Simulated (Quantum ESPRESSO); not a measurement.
Quantum ESPRESSO 7.5, DFT, PBE, plane waves, SSSP 1.1.2 efficiency PBE: unreconstructed Si(100) slab of 3 layers, 1x1, atoms displaced, unrelaxed, 3 atoms. Basis and mesh were picked for this test and aren't claimed converged.

```json
{
  "cell": "3.84, 3.84, 26.72 Å; 90, 90, 90°",
  "distance_to_the_nearest_atom": "2.26 to 2.57 Å",
  "task": "scf",
  "k mesh": "6×6×1",
  "ecutwfc": "45 Ry",
  "ecutrho": "360 Ry",
  "occupations": "smearing",
  "smearing": "mv",
  "degauss": "0.02 Ry",
  "conv_thr": "3e-09 Ry",
  "tprnfor": "true",
  "tstress": "false",
  "k-point pools (-nk)": "8",
  "diagonalization": "david (default)",
  "k-points computed": "20",
  "bands": "10",
  "electrons": "12",
  "G-vectors of the density": "306249",
  "FFT grid": "45×45×320"
}
```

One run each.

All on 8 ranks. Base settings, kept where nothing else is said: mixing_mode = plain (default), mixing_beta = 0.7 (default), mixing_ndim = 8 (default). The settings tried:
- mixing_mode = local-TF, mixing_beta = 0.1
- mixing_ndim = 4
- mixing_beta = 1
- the base settings
- mixing_beta = 0.2
- mixing_mode = TF, mixing_beta = 0.1
- mixing_beta = 0.1
- mixing_mode = TF, mixing_beta = 0.4
- mixing_mode = local-TF
- mixing_ndim = 2
- mixing_mode = TF
- mixing_mode = local-TF, mixing_beta = 0.4
- mixing_mode = TF, mixing_beta = 1
- mixing_beta = 0.4
- mixing_ndim = 16
- mixing_mode = local-TF, mixing_beta = 0.2
- mixing_mode = TF, mixing_beta = 0.2

Which settings need the fewest SCF iterations, which the most, and do any fail to converge?

Fewest SCF iterations, with those close behind: the base settings (11); mixing_beta = 0.4 (11); mixing_ndim = 4 (11); mixing_ndim = 16 (11); mixing_beta = 1 (12); mixing_ndim = 2 (13); mixing_beta = 0.2 (14). Most among those that reach the base run's result: mixing_mode = TF, mixing_beta = 0.1 (78). All converged.

| setting | SCF iterations | end |
|---|---|---|
| the base settings | 11 | converged |
| mixing_beta = 0.4 | 11 | converged |
| mixing_ndim = 4 | 11 | converged |
| mixing_ndim = 16 | 11 | converged |
| mixing_beta = 1 | 12 | converged |
| mixing_ndim = 2 | 13 | converged |
| mixing_beta = 0.2 | 14 | converged |
| mixing_mode = local-TF | 15 | converged |
| mixing_mode = local-TF, mixing_beta = 0.4 | 18 | converged |
| mixing_beta = 0.1 | 21 | converged |
| mixing_mode = local-TF, mixing_beta = 0.2 | 21 | converged |
| mixing_mode = TF, mixing_beta = 1 | 26 | converged |
| mixing_mode = TF | 28 | converged |
| mixing_mode = local-TF, mixing_beta = 0.1 | 30 | converged |
| mixing_mode = TF, mixing_beta = 0.4 | 38 | converged |
| mixing_mode = TF, mixing_beta = 0.2 | 60 | converged |
| mixing_mode = TF, mixing_beta = 0.1 | 78 | converged |
